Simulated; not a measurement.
The parent structure is AgP$_{2}$ (space group P2_1/c, No. 14).

```
CELL_PARAMETERS angstrom
      6.14193     0.00000     0.00000
      0.00000     5.01873     0.00000
     -3.10796     0.00000     7.10952
ATOMIC_POSITIONS crystal
  Ag 0.85912 0.04613 0.09997
  Ag 0.14088 0.95387 0.90003
  Ag 0.14088 0.54613 0.40003
  Ag 0.85912 0.45387 0.59997
  P  0.59144 0.40214 0.91808
  P  0.40856 0.59786 0.08192
  P  0.40856 0.90214 0.58192
  P  0.59144 0.09786 0.41808
  P  0.72842 0.76751 0.30259
  P  0.27158 0.23249 0.69741
  P  0.27158 0.26751 0.19741
  P  0.72842 0.73249 0.80259
```

The values are results of PBEsol/PAW, no spin-orbit coupling, not measurements.

One change was made to it. Results:

The band gap changes from 0.61 eV to zero; the volume per atom rises by 5.54 Å³ (18.26 Å³ → 23.80 Å³).

Which of these changes matches the shifts?
(A) Ag → Te
(B) P → Ir
(C) P → Cl

C, P → Cl. For comparison, the volume per atom in the other runs: Ag → Te gives 21.14 Å³; P → Ir gives 16.89 Å³.

Stability against distortions was not tested. As relaxed here, AgCl2, TeP2 and AgIr2 are hypothetical phases, not in the database extracts checked. No Hubbard U is applied, and correlation can decide whether such a compound is a metal. All final runs are without spin polarisation; Ag(II) in AgCl2 would be d⁹ and could carry a moment, so the zero gap is that of the non-magnetic state. AgCl2, TeP2 and AgIr2 changed shape markedly on relaxing and may have left the parent's structure type. The zero or small gap of AgCl2 can change with the level of theory.
